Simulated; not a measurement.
# NaCl, response to strain

Base system: NaCl in the rock salt structure (space group Fm-3m, No. 225; a = 5.696 Å). Axes: x, y, z lie along the cube axes.

Strains are applied to the cell and any free atomic positions relax.

Computed with PBE/PAW, no spin-orbit coupling.

| variant | band gap | volume per atom | electron mass |
|---|---|---|---|
| base | 5.00 eV | 23.09 Å³ | 0.40 mₑ (at Γ) |
| uniaxial strain ε_zz = −3.00 % | 5.10 eV | 22.40 Å³ | 0.40 mₑ (at Γ) |
| uniaxial strain ε_zz = −2.50 % | 5.09 eV | 22.52 Å³ | 0.40 mₑ (at Γ) |
| uniaxial strain ε_zz = −2.00 % | … | 22.63 Å³ | 0.40 mₑ (at Γ) |
| uniaxial strain ε_zz = −1.50 % | … | 22.75 Å³ | 0.40 mₑ (at Γ) |
| uniaxial strain ε_zz = −0.50 % | … | 22.98 Å³ | 0.40 mₑ (at Γ) |
| uniaxial strain ε_zz = +0.50 % | … | 23.21 Å³ | 0.40 mₑ (at Γ) |
| uniaxial strain ε_zz = +1.50 % | 4.93 eV | 23.44 Å³ | 0.40 mₑ (at Γ) |
| uniaxial strain ε_zz = +2.50 % | 4.89 eV | 23.67 Å³ | 0.41 mₑ (at Γ) |
| uniaxial strain ε_zz = +3.00 % | 4.87 eV | 23.79 Å³ | 0.41 mₑ (at Γ) |

Q: Some entries are withheld; estimate them.

A: 
- uniaxial strain ε_zz = −2.00 %, band gap: 5.07 eV
- uniaxial strain ε_zz = −1.50 %, band gap: 5.05 eV
- uniaxial strain ε_zz = −0.50 %, band gap: 5.01 eV
- uniaxial strain ε_zz = +0.50 %, band gap: 4.98 eV

Effective masses come from finite differences of ±0.01 Å⁻¹. Whether these cells are dynamically stable was not tested.
